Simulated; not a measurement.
Start from ZrS2 in the CdI2 type structure (space group P-3m1, No. 164; a = 3.5781 Å, c = 5.5401 Å; layered, stacked along the Cartesian z axis). Axes: x lies along a and z along c of the hexagonal cell.

Level of theory: PBEsol-D3(BJ) (PAW, without spin-orbit coupling).

Strains are applied to the cell and any free atomic positions relax; under biaxial strain the out-of-plane vector relaxes too.

One change was made to it. Results:

The band gap goes up by 0.04 eV, from 0.29 eV to 0.33 eV; the shortest interatomic distance rises by 0.3 pm to 253.7 pm; the valence-band top at Γ (three highest levels, from the VBM) goes from 0.00, -0.35, -0.35 eV to 0.00, -0.39, -0.39 eV.

**Question.** Which of these changes matches the shifts?
A. biaxial strain +2.50 %, plane normal [001], relaxed out of plane
B. biaxial strain +0.50 %, plane normal [001], relaxed out of plane
C. biaxial strain +3.00 %, plane normal [001], relaxed out of plane

**Answer.** B, biaxial strain +0.50 %, plane normal [001], relaxed out of plane. For comparison, the band gap in the other runs: biaxial strain +2.50 %, plane normal [001], relaxed out of plane gives 0.48 eV; biaxial strain +3.00 %, plane normal [001], relaxed out of plane gives 0.52 eV.

No phonon test of stability was made. The zero or small gap of ZrS2 can change with the level of theory.
